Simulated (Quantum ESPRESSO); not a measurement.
Worked example: self-consistent single point of AlNi (Pm-3m, 2 atoms in the cell) in Quantum ESPRESSO.

Computed with PBE, PseudoDojo standard norm-conserving (PBE) pseudopotentials (plane waves; Quantum ESPRESSO).

The change in words: lattice scaled by 0.98. Reference geometry:
```
AlNi
1.0
    2.85971     0.00000     0.00000
    0.00000     2.85971     0.00000
    0.00000     0.00000     2.85971
Al Ni
1 1
Direct
  0.50000   0.50000   0.50000
  0.00000   0.00000   0.00000
```

Reference input (self-consistent single point, DFT, PBE, plane waves, PseudoDojo standard norm-conserving (PBE) pseudopotentials): ecutwfc = 100 Ry; occupations = smearing; smearing = gauss; degauss = 0.0099958 Ry; potentials = {Al: Al.upf, Ni: Ni.upf}; K_POINTS = automatic 15 15 15 0 0 0; conv_thr = 1e-10 Ry; mixing_beta = 0.7. This run's input differs from it in these lines:

```diff
@@ -26,3 +26,3 @@
 ATOMIC_POSITIONS angstrom
-Al    1.4298550000    1.4298550000    1.4298550000
+Al    1.4012580000    1.4012580000    1.4012580000
 Ni    0.0000000000    0.0000000000    0.0000000000
@@ -31,5 +31,5 @@
 CELL_PARAMETERS angstrom
-   2.8597100000     0.0000000000     0.0000000000
-   0.0000000000     2.8597100000     0.0000000000
-   0.0000000000     0.0000000000     2.8597100000
+   2.8025160000     0.0000000000     0.0000000000
+   0.0000000000     2.8025160000     0.0000000000
+   0.0000000000     0.0000000000     2.8025160000
```

Log, with long lists cut:

```
     Self-consistent Calculation

     iteration #  1     ecut=   100.00 Ry     beta= 0.70

---- Real-time Memory Report at c_bands before calling an iterative solver
           121 MiB given to the printing process from OS
            87 MiB allocation reported by mallinfo(arena+hblkhd)
------------------

     Threshold (ethr) on eigenvalues was too large:
     Diagonalizing with lowered threshold

---- Real-time Memory Report at c_bands before calling an iterative solver
           122 MiB given to the printing process from OS
            88 MiB allocation reported by mallinfo(arena+hblkhd)
------------------

   [... lines left out ...]

---- Real-time Memory Report at c_bands before calling an iterative solver
           131 MiB given to the printing process from OS
            98 MiB allocation reported by mallinfo(arena+hblkhd)
------------------

     total energy              =    -340.30445809 Ry
     estimated scf accuracy    <          2.1E-09 Ry

     iteration # 11     ecut=   100.00 Ry     beta= 0.70

---- Real-time Memory Report at c_bands before calling an iterative solver
           131 MiB given to the printing process from OS
            98 MiB allocation reported by mallinfo(arena+hblkhd)
------------------
     End of self-consistent calculation

     the Fermi energy is    15.6607 ev

!    total energy              =    -340.30445809 Ry
     estimated scf accuracy    <          5.7E-11 Ry
     smearing contrib. (-TS)   =      -0.00059994 Ry
     internal energy E=F+TS    =    -340.30385815 Ry

     convergence has been achieved in  11 iterations

     Forces acting on atoms (cartesian axes, Ry/au):

     atom    1 type  1   force =     0.00000000    0.00000000    0.00000000
     atom    2 type  2   force =     0.00000000    0.00000000    0.00000000

     Total force =     0.000000     Total SCF correction =     0.000000

          total   stress  (Ry/bohr**3)                   (kbar)     P=      185.13
   0.00125846   0.00000000   0.00000000          185.13        0.00        0.00
   0.00000000   0.00125846   0.00000000            0.00      185.13        0.00
   0.00000000   0.00000000   0.00125846            0.00        0.00      185.13

   JOB DONE.
```

The run converged in 11 iterations. Against the reference run the free energy goes up by 51.0 meV/atom and the pressure goes from 5.86 to 18.51 GPa.

The starting cell comes from a database of computed structures (which also holds hypothetical and non-ambient phases and stackings), without a prior relaxation at this level. For this run, on top of that: lattice scaled by 0.98. Spin polarisation is off. With a pressure of about 19 GPa the cell is away from its equilibrium volume at this level.

Cost on one core of a shared machine: roughly 30 s.
